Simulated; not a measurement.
# Amorphous La$_{12}$Nb$_{8}$O$_{38}$

A CHGNet melt-quench gave the starting glass, which DFT then relaxed. O atoms were pushed apart under 1.9 Å during the dynamics, to hinder bonds among them. The hot cell started wider than the set density and was brought back towards it in steps. It is the lowest in DFT energy of 2 quenches. It is a model cell: composition and starting density were chosen by hand, and all elements were melted together. No dispersion term was used.

Methods: PBE, scalar-relativistic without spin-orbit coupling; r2SCAN, scalar-relativistic without spin-orbit coupling; HSE06, scalar-relativistic without spin-orbit coupling. Geometry, pressure, stress and energy are those of the PBE run. Its sampling: a 2×2×2 Γ-centred mesh; Fermi-Dirac width 0.02 eV; no spin polarisation. Other functionals are single points at the zone centre (r2SCAN at 500 eV; exact exchange cut at the cell's faces), free to take moments where seeds were set.

```json
{
 "number_of_atoms_in_the_cell": "58",
 "Density (volume relaxed, without dispersion)": "5.68 g/cm³",
 "volume_per_atom": "102.7 bohr³",
 "Pressure on a 2×2×2 Γ-centred mesh": "0.05 GPa",
 "Largest force and stress component on that mesh (the relaxation ran on the zone centre alone)": "0.07 eV/Å and 0.1 GPa",
 "Energy relative to hexagonal La2O3 + Nb2O5 (C2/m) (lowest mix at this level among the phases computed, not always the ambient ones)": "-0.045 eV/atom",
 "Gap on a 2×2×2 Γ-centred mesh (PBE)": "3.06 eV",
 "Gap at the zone centre (PBE)": "3.19 eV",
 "Gap at the zone centre (r2SCAN)": "3.54 eV",
 "Gap at the zone centre (HSE06)": "4.57 eV"
}
```

Bonds are counted up to La-La 3.96 Å, La-Nb 3.54 Å, La-O 3.34 Å, Nb-Nb 3.12 Å, Nb-O 2.44 Å, O-O 1.58 Å. Two cations that share two anions don't count as bonded, nor two that share one unless they lie closer than La-La 3.85 Å, La-Nb 3.45 Å, Nb-Nb 3.04 Å.

```json
{
  "Mean coordination of La by anions": "8.08 (3 with 7, 5 with 8, 4 with 9)",
  "Mean coordination of Nb by anions": "5.62 (3 with 5, 5 with 6)",
  "Mean coordination of O": "3.74 (13 with 3, 22 with 4, 3 with 5)",
  "Mean La-O bond": "2.610 Å (spread 0.240 Å, 97 counted)",
  "Mean Nb-O bond": "2.005 Å (spread 0.132 Å, 45 counted)"
}
```

Its density started from a set value of 5.79 g/cm³. Cooling (nominally 240 K/ps over its main leg) ran many orders faster than in experiment, which tends to leave more defects and strain. A cell of this size samples the disorder only roughly. Volume and shape were free in the relaxation.
